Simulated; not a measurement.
Relaxation of the outer planes of the (11-21) surface of MgB2 in its 1x1 cell (cut with top plane Mg, bottom plane Mg), outermost plane spacing 0.70 Å in the ideal cut (one of several cuts of this face), with 1 Mg a cell over the bulk's ratio.

Method: PBE (plane waves to 420 eV, PAW).

Model: 22-atom slab, B14Mg8, 9.9 Å thick at the start (thin: gaps and levels are the slab's own), 9x9x1 mesh, Fermi-Dirac 0.1 eV, dipole correction, all atoms relaxed; held to the start's symmetry, so lower structures may exist; no spin, no spin-orbit, no U.

```tsv
plane	atoms	bulk spacing to the next (Å)	relaxed spacing (Å)	change (%)	rumpling (Å)
1	Mg	0.705	?	?	0.00
2	2 B	0.705	0.510	-27.6	0.00
```

Question: Fill in the missing entries.

Answer: 
- 1, relaxed spacing (Å): 0.760
- 1, change (%): 7.8
